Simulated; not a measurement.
BP (R3m), the program with PBE with spin-orbit coupling, rigid bands: Condition of this run: biaxial stress in (111) of 8 GPa (compression positive) (the target of the relaxation). band gap 1.07 eV, N_c = 4.93e19 cm⁻³ and N_v = 1.39e19 cm⁻³ at 300 K, conductivity masses of 0.346 mₑ (electrons) and 0.384 mₑ (holes). Take k_BT = 0.02585 eV.

Question: A film of it is 2 nm thick. Estimate the confinement energies in an infinite well.

Answer: ħ²π²/(2m t²) = 0.376 eV·nm²/(m/mₑ × t²) gives 272 meV for electrons and 245 meV for holes, so the gap would widen to about 1.59 eV. Finite barriers and nonparabolic bands lower this, and with several valleys or bands the heaviest mass along the normal sets the lowest level, not this average.

Question: What thermal injection velocity √(2k_BT/πm) limits a ballistic channel?

Answer: 9.15e6 cm/s for electrons and 8.68e6 cm/s for holes, a ratio of √(m_h/m_e) = 1.05, for dilute carriers.

Question: What built-in voltage has an abrupt junction with N_A = 1e17 and N_D = 1e17 cm⁻³, all dopants ionised?

Answer: V_bi = E_g/e − (k_BT/e) ln(N_c N_v/(N_A N_D)) = 1.07 − 0.02585 × 11.13 = 0.78 V. It follows the computed gap one for one.

Rigid, parabolic bands with the computed gap; masses take one relaxation time for all states. Geometry: cell and atoms relaxed with PBEsol.
